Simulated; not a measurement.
Step 3 of the relaxation of Ga vacancy + O on the N site + 2 H in wurtzite GaN, charge 0: positions (Å) and forces (eV/Å). All values below come from PBE, PAW (plane waves to 420 eV). 2×2×2 shifted k-points, no spin polarisation. The relaxation began from host sites, with small random moves. Other starts of this defect can end lower.

```
97
Lattice="9.6554 0.0000 0.0000 0.0000 11.1491 0.0000 0.0000 0.0000 10.4862" Properties=species:S:1:pos:R:3:forces:R:3 pbc="T T T"
Ga    -0.0038     3.7219     2.5785    0.0852    0.2064   -0.1915
Ga     1.6221     0.9305     2.6050   -0.2236    0.1030   -0.1841
Ga     1.6268     4.6543     5.2489    0.0423    0.1876    0.0222
N      0.0010     1.8720     1.9975    0.0511   -0.1803   -0.0340
O     -0.0009     3.8935     4.5106   -0.0110    0.0499    0.1446
N      1.6858     0.8896     4.5694    0.0570    0.0820    0.1679
N      1.6149     4.6507     1.9719   -0.0172   -0.0022    0.1270
Ga     0.0003     1.8541    10.4573   -0.0178    0.1215    0.1371
Ga    -0.0069     3.6364     7.8095    0.0807    0.2753    0.3486
Ga     1.5623     0.9451     7.8457    0.1626   -0.0232    0.1321
Ga     1.6044     4.6453    10.4716   -0.0138   -0.0241    0.0761
N      0.0026     1.8391     7.2413    0.0894   -0.0528   -0.1959
N     -0.0007     3.7245     9.8468   -0.0184   -0.0633   -0.2096
N      1.6183     0.9227     9.8586   -0.0049   -0.0458   -0.0973
N      1.5987     4.6396     7.2075   -0.0583   -0.0714   -0.1163
Ga    -0.0003     7.4284     5.2508    0.0064    0.0357   -0.0229
Ga     0.0002     9.2987     2.6275   -0.0287   -0.0458   -0.0292
Ga     1.6064     6.5151     2.6263    0.0339   -0.1492   -0.0654
Ga     1.6096    10.1990     5.2658   -0.0308   -0.0960    0.0274
N     -0.0012     7.4355     1.9791    0.0005    0.0812    0.0045
N     -0.0009     9.2925     4.6025   -0.0030    0.0006    0.0359
N      1.6144     6.5120     4.5986   -0.0139   -0.0469    0.0471
N      1.6090    10.2205     1.9795    0.0435    0.0101    0.0487
Ga    -0.0010     7.4366    10.4874    0.0012   -0.0789   -0.0159
Ga    -0.0005     9.2949     7.8707    0.0040   -0.0932    0.0340
Ga     1.6036     6.4952     7.8621   -0.0044    0.0302    0.0640
Ga     1.6106    10.2195    10.4875    0.0141    0.0199   -0.0066
N     -0.0014     7.4303     7.2218   -0.0016    0.0233   -0.0116
N     -0.0006     9.2904     9.8468    0.0112    0.0197   -0.0324
N      1.6090     6.5041     9.8403    0.0003    0.0447   -0.0418
N      1.6126    10.2106     7.2281   -0.0274    0.0670   -0.0371
Ga     3.2447     1.8593     5.2676    0.0286    0.1259    0.0228
Ga     3.2227     3.7153     2.6212   -0.0879    0.0777   -0.1230
Ga     4.8286     0.9335     2.6265    0.0077   -0.0104   -0.1096
Ga     4.8309     4.6562     5.2450   -0.0505   -0.0339    0.0303
N      3.2236     1.8649     1.9726    0.0434   -0.0663    0.0642
N      3.2081     3.7153     4.5942    0.0383   -0.1041    0.0571
N      4.8236     0.9283     4.5996    0.0364   -0.0120   -0.0102
N      4.8268     4.6477     1.9765    0.0199   -0.0184    0.0103
Ga     3.2188     1.8525    10.4825   -0.0303    0.0874   -0.0289
Ga     3.2101     3.7082     7.8573    0.0238    0.0364    0.0949
Ga     4.8305     0.9245     7.8767   -0.0220   -0.0069    0.0127
Ga     4.8266     4.6421    10.4821   -0.0148    0.0091    0.0051
N      3.2220     1.8533     7.2291   -0.0407   -0.0712   -0.0643
N      3.2164     3.7179     9.8363    0.0320   -0.0527   -0.0370
N      4.8281     0.9259     9.8478    0.0000   -0.0030   -0.0198
N      4.8245     4.6431     7.2172    0.0093    0.0008   -0.0305
Ga     3.2234     7.4385     5.2510   -0.0288   -0.0498    0.0195
Ga     3.2196     9.2935     2.6269   -0.0131   -0.0530   -0.0380
Ga     4.8265     6.5061     2.6210    0.0190    0.0009   -0.0166
Ga     4.8287    10.2214     5.2539   -0.0256   -0.0593    0.0108
N      3.2179     7.4337     1.9783    0.0066    0.0558    0.0164
N      3.2200     9.2902     4.6018    0.0130    0.0722    0.0110
N      4.8276     6.5056     4.5977    0.0027    0.0078   -0.0121
N      4.8278    10.2218     1.9833    0.0027    0.0384    0.0263
Ga     3.2174     7.4329    10.4889   -0.0023   -0.0488   -0.0248
Ga     3.2170     9.2926     7.8725    0.0184   -0.0637    0.0430
Ga     4.8265     6.5017     7.8690   -0.0031   -0.0033    0.0217
Ga     4.8287    10.2201    10.4936   -0.0063   -0.0300   -0.0190
N      3.2178     7.4288     7.2247   -0.0084    0.0223   -0.0255
N      3.2209     9.2874     9.8476    0.0037    0.0330   -0.0110
N      4.8271     6.5011     9.8443   -0.0073    0.0138   -0.0099
N      4.8278    10.2159     7.2265    0.0082    0.0240   -0.0347
Ga     6.4042     1.8665     5.2622   -0.0032    0.0165    0.0700
Ga     6.4356     3.7167     2.6131    0.0262    0.0466   -0.0263
Ga     8.0426     0.9372     2.6054    0.1432    0.0013   -0.0866
Ga     8.0269     4.6548     5.2529   -0.0308    0.1759   -0.0357
N      6.4365     1.8622     1.9750   -0.0728   -0.0149    0.0184
N      6.4473     3.7149     4.5945   -0.0229   -0.0425   -0.0325
N      7.9647     0.8912     4.5764   -0.0703   -0.0179    0.0892
N      8.0418     4.6508     1.9718   -0.0281    0.0275    0.0880
Ga     6.4372     1.8543    10.4798    0.0395    0.0311    0.0279
Ga     6.4338     3.7061     7.8615    0.0409    0.0563    0.0351
Ga     8.1034     0.9540     7.8346   -0.3289   -0.1401    0.2459
Ga     8.0488     4.6470    10.4705    0.0508   -0.0309    0.0724
N      6.4336     1.8532     7.2264    0.0552   -0.0334   -0.0650
N      6.4381     3.7175     9.8378   -0.0498   -0.0228   -0.0314
N      8.0363     0.9244     9.8560    0.0389   -0.0119   -0.1381
N      8.0514     4.6404     7.2075   -0.0088   -0.1113   -0.0809
Ga     6.4310     7.4411     5.2500    0.0243   -0.0836    0.0228
Ga     6.4373     9.2941     2.6276    0.0311   -0.0294   -0.0704
Ga     8.0468     6.5138     2.6276   -0.0223   -0.1123   -0.0735
Ga     8.0427    10.1942     5.2722    0.0388   -0.0103   -0.0610
N      6.4375     7.4343     1.9785   -0.0254    0.0391    0.0064
N      6.4344     9.2907     4.6013   -0.0121    0.0549    0.0229
N      8.0405     6.5112     4.5991   -0.0008   -0.0389    0.0567
N      8.0475    10.2248     1.9820   -0.0320   -0.0078    0.0027
Ga     6.4353     7.4330    10.4863    0.0275   -0.0413    0.0218
Ga     6.4393     9.2926     7.8740   -0.0299   -0.0465    0.0512
Ga     8.0489     6.4929     7.8601    0.0081    0.0824    0.0889
Ga     8.0460    10.2248    10.4842   -0.0295   -0.0131    0.0607
N      6.4353     7.4297     7.2239    0.0178    0.0130   -0.0194
N      6.4357     9.2876     9.8494   -0.0044    0.0377   -0.0349
N      8.0452     6.5049     9.8396   -0.0132    0.0295   -0.0526
N      8.0426    10.2131     7.2308    0.0338    0.0517   -0.0339
H      0.9085     1.4230     4.9920    0.0447   -0.1154   -0.0540
H     -0.9106     1.4095     5.0088   -0.0172   -0.0445   -0.0433
```

The cell's energy here lies 0.030 eV above the relaxed end, reached after 6 steps.
